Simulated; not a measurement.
The reference is Rh2Ge (space group Pnma, No. 62; a = 5.515 Å, b = 4.052 Å, c = 7.653 Å). Axes: x, y, z lie along a, b, c of the conventional cell.

(Cell as relaxed with PBE.)

Levels (PAW, earlier PAW set): PBE (420 eV, no SOC); r2SCAN (500 eV, no spin-orbit coupling).

Each level relaxes its own structure.

```json
[
 {"base": "volume per atom", "PBE": "14.25 Å³", "r2SCAN": "13.91 Å³"},
 {"base": "band gap", "PBE": "zero", "r2SCAN": "zero"}
]
```

It is then changed as follows: compressive biaxial strain of 1.28 % in the plane normal to [001], as in epitaxy on a mismatched substrate; the out-of-plane cell vector and the atoms relax.

```tsv
quantity	PBE	r2SCAN
volume per atom	14.10 Å³	?
pressure (mean of the normal stresses, compression positive)	2.2 GPa	?
band gap	zero	?
```

Q: Given the PBE results, estimate those of r2SCAN.

A: 
- volume per atom, r2SCAN: 13.76 Å³
- pressure (mean of the normal stresses, compression positive), r2SCAN: 2.3 GPa
- band gap, r2SCAN: zero

PBE's volume per atom lies 0.34 Å³ above r2SCAN's (2.5 %); the two agree on the band gap. Neither level is exact; r2SCAN is the comparison here, not a measurement.

Without a gap, meshes like the base's 7×9×5 leave anisotropic stresses uncertain by several tenths of a GPa, and small strain energies with them. Stability against distortions was not tested. The final runs are not spin-polarised. The zero or small gap of Rh2Ge can change with the level of theory.
